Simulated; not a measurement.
## S vacancy + S vacancy (second shell) in monolayer 1H MoS2

All values below come from PBE, PAW (plane waves to 420 eV). Details: 48-site cell; 3×3×1 Γ-centred k-points; start: the S site; S 3.18 Å away; finite-size errors of tenths of an eV; relaxed from one start, so a lower configuration may exist.

Neighbours after relaxation, in Å: of the emptied site: Mo 2.43, Mo 2.43, Mo 2.48; of the emptied site: Mo 2.43, Mo 2.43, Mo 2.48.

Formation energies E_f are those of the neutral cell. Chemical conditions: Mo-rich (Δμ(S) = -1.35 eV; only phases computed here count, gases as isolated molecules at 0 K); S-rich (Δμ(S) = 0.00 eV; only phases computed here count, gases as isolated molecules at 0 K). Reference phases: S: S8 molecule in a box.

The name describes the start; the neighbours show where the atoms ended.

```json
[
 {"charge": "0", "moment (μB)": "not spin-polarised", "point group": "Cs", "largest move off a lattice site (Å)": "0.27", "E_f, Mo-rich (eV)": "2.68", "E_f, S-rich (eV)": "5.38"}
]
```

Point groups are those of the whole cell at tolerances of 0.03 and 0.1 Å ("near" where only the looser one holds); none is given for unsettled states.

All states together cost very roughly 17 core-minutes.
